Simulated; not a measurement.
# The (100) surface of germanium, 2 pairs of surface atoms bonded, H on every dangling bond (bottom of the slab: built like the top, H on every dangling bond, free)

Computed with r2SCAN, at the PBE geometry (plane waves to 500 eV, PAW).

Set-up: 44 atoms (36 of them Ge); mesh 4x4x1; 0.025 eV smearing; dipole correction on; single point; on the structure that PBE left under its start's symmetry; no spin, no spin-orbit, no U.

The gap of the slab on its k-mesh comes out as 1.08 eV (widened by confinement in so thin a slab, so not the gap of bulk germanium) and the highest filled level below the top vacuum level is 4.95 eV. The cost comes out as very roughly 13 core-minutes.
